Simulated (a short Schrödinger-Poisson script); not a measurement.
System: symmetric double-gate stack, ZrO2 on p-type Ge(111), at 300 K.

| layer | material | thickness (nm) | Na (cm⁻³) |
|---|---|---|---|
| 1 | ZrO2 | 12.5 | - |
| 2 | Ge | 5 | 6e17 |
| 3 | ZrO2 | 12.5 | - |

The device is made up for the run: typed textbook-type constants, with dimensions and the other settings drawn at random. ZrO2: permittivity 25, conduction-band edge (eV) 1.4, gap (eV) 5.7, electron mass (mₑ) 0.3. Ge: permittivity 16, conduction-band edge (eV) 0, gap (eV) 0.664, Nv at 300 K (cm⁻³) 6e18.

Channel valleys (confinement mass, in-plane density-of-states mass, number): L1 1.59, 0.08, 1; L3 0.09, 0.34, 3. At the gates, both at one voltage, the conduction-band edge of layer 1 lies 1.43 eV − eVg above the Fermi level of the channel. Gaps are held at their typed values at every temperature. Mesh 0.03 nm at interfaces.

Solved with a short Schrödinger-Poisson script written for these runs: 1D Poisson equation in equilibrium, electrons classical, Boltzmann, parabolic valleys, classical holes, full ionisation, no traps, pinning or gate leakage.

The same stack at other levels of the model or other numerical settings:

```json
[
 {"run": "base", "sheet density of all electrons at Vg = 1.5 V (cm⁻²)": "2.99e13", "sheet density of all electrons at Vg = 0.3 V (cm⁻²)": "5.20e12", "capacitance of both gates at Vg = 1.5 V (μF/cm²)": "3.41", "rough cost against the base": "about 1"},
 {"run": "electrons treated as classical, Fermi-Dirac", "sheet density of all electrons at Vg = 1.5 V (cm⁻²)": "2.80e13", "sheet density of all electrons at Vg = 0.3 V (cm⁻²)": "5.01e12", "capacitance of both gates at Vg = 1.5 V (μF/cm²)": "…", "rough cost against the base": "4"},
 {"run": "electrons treated as quantum, Hartree", "sheet density of all electrons at Vg = 1.5 V (cm⁻²)": "…", "sheet density of all electrons at Vg = 0.3 V (cm⁻²)": "3.67e12", "capacitance of both gates at Vg = 1.5 V (μF/cm²)": "…", "rough cost against the base": "20"},
 {"run": "mesh six times as coarse", "sheet density of all electrons at Vg = 1.5 V (cm⁻²)": "2.96e13", "sheet density of all electrons at Vg = 0.3 V (cm⁻²)": "5.15e12", "capacitance of both gates at Vg = 1.5 V (μF/cm²)": "3.37", "rough cost against the base": "about 1"}
]
```

Problem. Fill in the missing entries.

Solution. 
- electrons treated as classical, Fermi-Dirac, capacitance of both gates at Vg = 1.5 V (μF/cm²): 3.15
- electrons treated as quantum, Hartree, capacitance of both gates at Vg = 1.5 V (μF/cm²): 2.96
- electrons treated as quantum, Hartree, sheet density of all electrons at Vg = 1.5 V (cm⁻²): 2.48e13

The classical rows ignore confinement, and Boltzmann statistics overrate the density once the band edge passes the Fermi level.

Only the L valleys are kept; under strong confinement the Δ valleys of Ge fill too.
